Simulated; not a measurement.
We consider zinc-blende ZnO (metastable phase), described by Hartree–Fock (plane waves, PAW).

Run with plane-wave cutoff 460 eV, 8×8×8 k mesh, Fermi–Dirac smearing 0.01 eV, scalar-relativistic PAW data made under PBE.

On both sides of the equilibrium volume: at 11.821 Å³/atom the pressure is 4.59 GPa and the direct gap at Γ 11.177 eV; at 12.479 Å³/atom they are -3.60 GPa and 10.915 eV. The fitted bulk modulus is 149 GPa.

### Question
Work out the volume deformation potential of this gap and its pressure coefficient, in two ways.

### Answer
a_V = dE_g/d ln V = (10.915 − 11.177)/ln(12.479/11.821) = -4.84 eV. Since dP = −B d ln V, dE_g/dP = −a_V/B = 32 meV/GPa. Straight from the pressures: (11.177 − 10.915)/(4.59 − (-3.60)) = 32 meV/GPa. At this level and over this range the gap at Γ widens under pressure.

Note: the relaxation could not lower the start's symmetry, so the cell can be a saddle point above a distorted one.

The program is a code for electronic structure.
